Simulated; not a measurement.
**Energy of ZnS (space group No. 129) less that of zinc-blende ZnS, by level of theory**

The No. 129 phase (P4/nmm) is hypothetical: a generated litharge-type start that relaxed to stacked, nearly flat square Zn–S sheets. No measured value is used here.

```tsv
level (code)	value (meV/atom)
PBE	563
PBEsol	609
PBE-D3(BJ)	(withheld)
```

Complete the blanks.


- PBE-D3(BJ), value (meV/atom): 636

Each level is taken at its own relaxed cell. The program's density-functional and Hartree–Fock values are scalar-relativistic unless marked +SOC, with PAW data made under PBE.
